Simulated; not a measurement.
Worked example: self-consistent single point of TiC (I4mm, 2 atoms in the cell) in the unnamed code.

Method of the run: PBE (plane waves, PAW; the unnamed code).

```
CELL_PARAMETERS angstrom
      0.00000     2.15850     2.15850
      2.15850     0.00000     2.15850
      2.15850     2.15850     0.00000
ATOMIC_POSITIONS crystal
  Ti 0.01158 0.01158 0.98842
  C  0.50000 0.50000 0.50000
```

Reference input (self-consistent single point, DFT, PBE, plane waves, default PAW files): basis.ecutwfc = 420 eV; kpoints.mp_grid.grid = 13 13 13; hamiltonian.xc = pbe; hamiltonian.pseudopotentials = {kind: paw} (the program's default PAW files); scf.occupations.method = fermi_dirac; scf.occupations.width = 0.1 eV. This run's input differs from it in these lines:

Unnamed-code input:
```diff
@@ -12,3 +12,3 @@
   mp_grid:
-    grid: [13, 13, 13]
+    grid: [21, 21, 21]
 hamiltonian:
@@ -19,4 +19,4 @@
   occupations:
-    method: fermi_dirac
-    width: 0.1 eV
+    method: methfessel_paxton
+    width: 0.2 eV
 output:
```

The program printed (abridged):

```
SCF iter   1: F=—  HF=-2752.258675 eV  |F-HF|=—  |Δ(HF+E_count)|=         —  Δρ=3.72e-3  dr2=1.96e-3  ethr=1.77e-3  ⟨swp⟩=4.3  Hψ=42167  notcnv=0
all-band conjugate gradients solve this SCF's bands
preconditioner: auto → none
SCF iter   2: F=—  HF=-2752.258216 eV  |F-HF|=—  |Δ(HF+E_count)|=   4.59e-4  S|Δr|=    0.00e0  Δρ=2.34e-3  dr2=9.02e-4  ethr=1.22e-5  ⟨swp⟩=1.0  Hψ=14520  notcnv=0
SCF iter   3: F=—  HF=-2752.258110 eV  |F-HF|=—  |Δ(HF+E_count)|=   1.07e-4  S|Δr|=    0.00e0  Δρ=1.82e-4  dr2=2.30e-6  ethr=5.64e-6  ⟨swp⟩=2.1  Hψ=10054  notcnv=0
SCF iter   4: F=—  HF=-2752.258110 eV  |F-HF|=—  |Δ(HF+E_count)|=   8.12e-8  S|Δr|=    0.00e0  Δρ=4.60e-5  dr2=2.23e-7  ethr=6.25e-10  ⟨swp⟩=5.9  Hψ=41305  notcnv=0
SCF iter   5: F=-2752.258110 eV  HF=-2752.258110 eV  |F-HF|=2.71e-10  |Δ(HF+E_count)|=   8.10e-8  S|Δr|=    0.00e0  Δρ=8.40e-6  dr2=8.80e-9  ethr=6.25e-10  ⟨swp⟩=5.2  Hψ=37947  notcnv=0
SCF 1 converged in 5 iterations: F = -2752.258110 eV  dr2 = 8.80e-9
Stability not checked (fill_not_monotonic)
Free energy (F): -2752.258110 eV
Internal energy: -2752.258473 eV  (E = F + TS)
E sigma→0 (E₀):  -2752.258200 eV
Entropy (-TS):   0.000363 eV (0.182 meV/atom)
Fermi energy:    14.880614 eV
--- Forces (eV/Å), atoms counted from 1 ---
  atom   1  Ti     0.00000000     0.00000000    -0.48129320
  atom   2  C      0.00000000     0.00000000     0.48125049
--- Stress (GPa, compression-positive) ---
        2.889036       0.000000       0.000000
        0.000000       2.889036       0.000000
        0.000000       0.000000       3.603365
  P = ⅓ Tr σ = 3.1271 GPa (31.271 kbar)
  The stress holds the Pulay correction. Without it, at fixed plane waves, as pw.x and ABINIT print it: P = 2.8526 GPa
```

The run converged in 5 iterations. Against the reference run the free energy rises by 2.4 meV/atom, the pressure moves little (3.16 to 3.13 GPa) and the largest force hardly changes (0.482 to 0.481 eV/Å).

The starting cell has typed, rounded lattice constants, without a prior relaxation at this level. Its lattice was rescaled by up to half a per cent. One atom was moved a little off its site on purpose. Spin polarisation is off. With a pressure of about 3 GPa the cell is away from its equilibrium volume at this level. The unnamed code's pressure includes its estimate of the finite-basis (Pulay) stress.
